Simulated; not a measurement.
The reference is FeCo in the CsCl type structure (space group Pm-3m, No. 221; a = 2.844 Å; ferromagnetic; relaxed with 0.1 eV smearing).

(Cell as relaxed with PBE.)

Levels (PAW): PBE (420 eV, no spin-orbit coupling); r2SCAN (500 eV, spin-orbit coupling left out).

Each level relaxes its own structure.

| base | PBE | r2SCAN |
|---|---|---|
| volume per atom | 11.51 Å³ | 11.42 Å³ |
| lattice parameter a | 2.844 Å | 2.837 Å |
| band gap | zero | zero |
| largest site moment | 2.79 μB | 3.08 μB |

The change: an isotropic linear strain of −1.47 %, atoms relaxed at fixed cell.

```json
[
 {"quantity": "largest site moment", "PBE": "2.72 μB", "r2SCAN": "3.03 μB"},
 {"quantity": "energy relative to the base (free energy F)", "PBE": "+14 meV/atom", "r2SCAN": "+15 meV/atom"},
 {"quantity": "magnetic state", "PBE": "ferromagnetic", "r2SCAN": "ferromagnetic"},
 {"quantity": "pressure", "PBE": "9.4 GPa", "r2SCAN": "9.8 GPa"},
 {"quantity": "band gap", "PBE": "zero", "r2SCAN": "zero"}
]
```

PBE's largest site moment lies 0.301 μB below r2SCAN's; PBE's energy relative to the base lies 0.5 meV/atom below r2SCAN's; PBE's pressure lies 0.4 GPa below r2SCAN's; the two agree on the magnetic state and band gap. Neither level is exact; r2SCAN is the comparison here, not a measurement.

The magnetic state is the one reached from the starting moments; the real material's order can differ, and small cells can't hold many antiferromagnetic ones. No phonon test of stability was made.
